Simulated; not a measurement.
A calculation on Mo2N (I4₁/amd, No. 141, 6 atoms in the cell; start mp-27953) returned lattice constant a 4.247 Å, lattice parameter c 7.906 Å, cohesive energy 5.97 eV/atom.

Problem. Which level of theory produced these numbers?
(A) r²SCAN+rVV10
(B) LDA
(C) r²SCAN
(D) PBE

Solution. A, r²SCAN+rVV10

The others give: r²SCAN 4.255 Å, 7.926 Å, 5.67 eV/atom; LDA 4.191 Å, 7.909 Å, 7.89 eV/atom; PBE 4.254 Å, 8.028 Å, 6.24 eV/atom.

Unless a cell is named, each level is at its own relaxed cell (LDA 11.58, PBE 12.10, r²SCAN 11.96, r²SCAN+rVV10 11.89 Å³/atom).

The crystal itself was run without spin with r²SCAN, LDA, PBE, r²SCAN+rVV10; a magnetic state was not tried in these runs.

Caveats: the relaxation could not lower the start's symmetry, so the cell can be a saddle point above a distorted one (r²SCAN, LDA, PBE, r²SCAN+rVV10). The program's density-functional and Hartree–Fock values are scalar-relativistic unless marked +SOC, with PAW data made under PBE.

A start named mp-… is a Materials Project structure, which need not be a measured phase.
